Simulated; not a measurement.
Checking a run of the unnamed code on Bi₂Pd (C2/m, 6 atoms in the cell). The aim is a self-consistent single point with DFT, PBEsol, plane waves, default PAW files made with PBE.

Cell that was meant: a = 6.7151 Å, b = 6.7151 Å, c = 5.6650 Å, α = 101.92°, β = 101.92°, γ = 36.90°.

Part of the input:

Unnamed-code input:
```yaml
    - { symbol: Pd, position_ang: [1.867481, 0.000000, 4.533779] }
    - { symbol: Pd, position_ang: [9.638667, -0.000000, 0.995220] }
basis:
  ecutwfc: 60
kpoints:
  mp_grid:
    grid: [6, 6, 5]
```

Output (repeated stretches shortened):

```
   [... lines left out ...]
PAW frozen core: Pd, regenerated for the run's functional, and the local potential with it
Initial density: superposition of atomic densities (neutral atoms: chi_scale 0, normalization atom), corrected by the library's trained network
Initial wavefunctions: pseudopotential atomic-orbital guess
Eigensolver: davidson
Functional: x = pbesol(κ = 0.804, μ = 0.12345679012345678), c = pbesol(β = 0.046)
SCF iter   1: F=—  HF=-60941.849064 eV  |F-HF|=—  |Δ(HF+E_count)|=         —  Δρ=1.26e0  dr2=2.76e3  ethr=1.77e-3  ⟨swp⟩=1.0  Hψ=8684  notcnv=0
all-band conjugate gradients solve this SCF's bands
preconditioner: auto → LDOS
SCF iter   2: F=—  HF=-59524.985790 eV  |F-HF|=—  |Δ(HF+E_count)|=    1.42e3  S|Δr|=    0.00e0  Δρ=2.63e-1  dr2=1.51e2  ethr=1.77e-3  ⟨swp⟩=8.5  Hψ=21341  notcnv=0  defer=101
   [... lines left out ...]
SCF iter   9: F=—  HF=-59359.748450 eV  |F-HF|=—  |Δ(HF+E_count)|=   2.58e-2  S|Δr|=    0.00e0  Δρ=7.63e-5  dr2=7.04e-6  ethr=5.97e-9  ⟨swp⟩=3.2  Hψ=6909  notcnv=0  defer=99
SCF iter  10: F=—  HF=-59359.748448 eV  |F-HF|=—  |Δ(HF+E_count)|=   1.76e-6  S|Δr|=    0.00e0  Δρ=3.96e-5  dr2=1.80e-6  ethr=5.97e-9  ⟨swp⟩=1.0  Hψ=3093  notcnv=0  defer=99
SCF iter  11: F=-59359.748448 eV  HF=-59359.748448 eV  |F-HF|=6.37e-9  |Δ(HF+E_count)|=   4.97e-7  S|Δr|=    0.00e0  Δρ=2.59e-6  dr2=1.22e-8  ethr=1.04e-10  ⟨swp⟩=14.0  Hψ=17877  notcnv=0
SCF 1 converged in 11 iterations: F = -59359.748448 eV  dr2 = 1.22e-8
Stability not checked (fill_not_monotonic)
Free energy (F): -59359.748448 eV
Internal energy: -59359.746112 eV  (E = F + TS)
E sigma→0 (E₀):  -59359.747864 eV
Entropy (-TS):   -0.002336 eV (-0.389 meV/atom)
Fermi energy:    25.212524 eV
--- Forces (eV/Å), atoms counted from 1 ---
  atom   1  Bi     8.53707011    -0.00000000    -1.38142346
  atom   2  Bi    -8.53707011     0.00000000     1.38142346
  atom   3  Bi    17.55231609     0.00000000     5.18396536
   [... lines left out ...]
--- Stress (GPa, compression-positive) ---
    -1723.351373      -0.000000      -0.130226
       -0.000000   -1727.681953      -0.000000
       -0.130225      -0.000000   -1722.635053
  P = ⅓ Tr σ = -1724.5561 GPa (-17245.561 kbar)
  The stress holds no Pulay correction (an occupied level lies too near the plane-wave cutoff): it is that at fixed plane waves, as pw.x and ABINIT print it
```

Task: Is this run sound? If not, what is wrong?

Result: The run is not sound. The fault is this: a cutoff meant in Ry typed as a bare number, read as eV. A bare number is read in the key's own unit, and eV, Ry (13.6 eV) and Ha (27.2 eV) lie far apart, so the setting ends up far from the one that was meant. To fix it, convert the value to the unit that the key expects. The run converged in 11 iterations without an error; against the sound input the free energy rises by 571 eV/atom, the pressure goes from -0.11 to -1725 GPa and the largest force goes from 0.524 to 18.30 eV/Å.

The sound input it was made from differs as follows (its 420 eV is a cutoff chosen in eV, not 60 Ry converted, which would be higher still; other fixes are possible):
```diff
-  ecutwfc: 60
+  ecutwfc: 420.0
```

With that input, the run converged in 7 iterations: free energy E − TS (on the zero of these files) -62782.8548 eV; Fermi level (on the code's own zero) 13.70 eV; pressure -0.11 GPa; largest force (vector length) 0.524 eV/Å (DFT, PBEsol, plane waves, default PAW files made with PBE).

On the sound input: the starting cell comes from a database of published, mostly measured structures (it also holds non-ambient and calculated ones), without a prior relaxation at this level. Spin-orbit coupling is off. Spin polarisation is off. The unnamed code's pressure includes its estimate of the finite-basis (Pulay) stress.
